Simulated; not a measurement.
Hypothetical CsCl type InP, response to strain

Start from InP in the CsCl type structure (space group Pm-3m, No. 221; a = 3.449 Å; a hypothetical phase, not in the database extracts checked; relaxed with 0.1 eV smearing). Axes: x, y, z lie along the cube axes.

Strains are applied to the cell and any free atomic positions relax; under biaxial strain the out-of-plane vector relaxes too.

Levels (PAW): PBE (420 eV, no spin-orbit coupling); PBEsol (420 eV, no SOC).

The base cell above is that of PBE; each level relaxes its own structures.

Notes on the quantities. energy relative to the base: free energy F.

```tsv
case	energy relative to the base, PBE	energy relative to the base, PBEsol
biaxial strain +0.32 %, plane normal [001], relaxed out of plane	0.0 meV/atom	0.0 meV/atom
biaxial strain +1.63 %, plane normal [001], relaxed out of plane	+0.2 meV/atom	+0.4 meV/atom
isotropic strain −5.19 %	+120 meV/atom	+135 meV/atom
uniaxial strain ε_yy = +1.17 %	+0.6 meV/atom	+0.7 meV/atom
uniaxial strain ε_yy = +3.41 %	+4.8 meV/atom	+5.5 meV/atom
tensor shear ε_yz = +1.11 %	+0.3 meV/atom	+0.4 meV/atom
strain tensor (xx, yy, zz, yz, xz, xy) = (+0.98, −0.20, +1.74, −0.18, −0.68, +1.52) %	+3.0 meV/atom	+3.5 meV/atom
tensor shear ε_xy = +0.98 %	+0.2 meV/atom	+0.3 meV/atom
strain tensor (xx, yy, zz, yz, xz, xy) = (+1.45, −2.05, −1.25, +0.25, −1.00, −0.98) %	+2.5 meV/atom	+3.0 meV/atom
tensor shear ε_xy = −0.69 %	+0.1 meV/atom	+0.2 meV/atom
strain tensor (xx, yy, zz, yz, xz, xy) = (−1.43, −1.54, +1.42, +0.56, −0.31, +1.03) %	+1.9 meV/atom	+2.2 meV/atom
```

The two levels differ by at most about 15 meV/atom. Near ties aside, they put the cases in the same order.

Stability under load was not tested beyond the relaxation. The final runs are not spin-polarised.
